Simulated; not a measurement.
**A computed series for W: pressure series**

The reference is W (space group Pm-3n, No. 223; a = 5.033 Å).

Cell and atoms are relaxed at each pressure.

All numbers come from PBEsol, PAW, 420 eV (without spin-orbit coupling).

Notes on the quantities. enthalpy: H = E + PV relative to the base's energy.

```tsv
variant	lattice parameter a	enthalpy
base	5.033 Å	–
pressure −1 GPa	5.038 Å	-0.10 eV/atom
pressure 0.3 GPa	5.031 Å	+0.03 eV/atom
pressure 0.7 GPa	5.029 Å	+0.07 eV/atom
pressure 1.5 GPa	5.025 Å	+0.15 eV/atom
pressure 3 GPa	5.017 Å	+0.30 eV/atom
pressure 5 GPa	5.007 Å	+0.49 eV/atom
pressure 7.5 GPa	…	+0.74 eV/atom
pressure 10 GPa	4.983 Å	+0.98 eV/atom
```

Problem. Some entries are withheld; estimate them.

Solution. 
- pressure 7.5 GPa, lattice parameter a: 4.995 Å

Load acts through the strain it causes; cell and atoms are relaxed under it. Whether these cells are dynamically stable was not tested. No other phases were tried under pressure. The final runs are not spin-polarised. This is not the structure that W has at room temperature and ambient pressure.
